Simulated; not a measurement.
# Defect calculation: Cu interstitial in the NiAs-type model of WN (P6_3/mmc)

Computed with PBE, PAW (plane waves to 420 eV). Cell and caveats: 96-site cell; 4×4×3 shifted k-points; start: void with 3N nearest; no spin–orbit coupling; no Hubbard U; not converged in cell size; the relaxation kept the symmetry of the starting site; relaxed from one start, so a lower configuration may exist; flagged in the runs: a host that isn't quite at rest in this cell.

Neighbours after relaxation, in Å: of the Cu atom: N 1.85, N 1.85, N 1.87.

The name describes the start; the neighbours show where the added atom ended.

```json
[
 {"charge": "0", "moment (μB)": "not spin-polarised", "largest move off a lattice site (Å)": "0.23"}
]
```

Flagged in the runs: a host that isn't quite at rest in this cell.
